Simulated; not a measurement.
Data:

End structure of OH on the 1x1 (111) surface of fcc Ir, one in a 2x2 cell, started at the site 'top Ir':

```yaml
crystal:
  lattice:
    - [5.47440, 0.00000, 0.00000]
    - [-2.73720, 4.74097, 0.00000]
    - [0.00000, 0.00000, 26.00000]
  atoms:
    - { symbol: Ir, position: [0.16667, 0.33333, 0.37320] }
    - { symbol: Ir, position: [0.16667, 0.83333, 0.37320] }
    - { symbol: Ir, position: [0.66667, 0.33333, 0.37320] }
    - { symbol: Ir, position: [0.66667, 0.83333, 0.37320] }
    - { symbol: Ir, position: [0.33333, 0.16667, 0.45755] }
    - { symbol: Ir, position: [0.33333, 0.66667, 0.45755] }
    - { symbol: Ir, position: [0.83333, 0.16667, 0.45755] }
    - { symbol: Ir, position: [0.83333, 0.66667, 0.45755] }
    - { symbol: Ir, position: [0.00209, 0.00423, 0.54328] }
    - { symbol: Ir, position: [0.00120, 0.49987, 0.54273] }
    - { symbol: Ir, position: [0.50009, 0.00022, 0.54208] }
    - { symbol: Ir, position: [0.49814, 0.49963, 0.54299] }
    - { symbol: Ir, position: [0.16635, 0.33022, 0.63052] }
    - { symbol: Ir, position: [0.16844, 0.83261, 0.62612] }
    - { symbol: Ir, position: [0.66652, 0.33153, 0.62602] }
    - { symbol: Ir, position: [0.66491, 0.83304, 0.62624] }
    - { symbol: O, position: [0.15147, 0.33078, 0.70674] }
    - { symbol: H, position: [0.30228, 0.30245, 0.72004] }
```

Set-up: 18 atoms, 6.6 Å thick at the start under the adsorbate (thin: gaps and levels are the slab's own); mesh 6x6x1; 0.1 eV smearing; dipole correction on; 8 atoms held, the rest relaxed; no symmetry held; spin-polarised, no spin-orbit, no U, no dispersion correction. The starting moment vanished. At the end it is bonded to Ir. In PBE it is, or lies within 0.03 eV of, the lowest of the starts that converged.

A negative adsorption energy means that the adsorbate is more stable on the surface than in its reference.

Give the change of the work function at the level PBE.

0.052 eV

What is the computed work function of the top face (PBE)?

5.54 eV

Estimate the adsorption energy against H2O(g) − ½ H2(g) that PBE returns for this input.

0.63 eV

Estimate the change of the step from the bottom to the top vacuum level, against the clean slab that PBE returns for this input.

0.023 eV
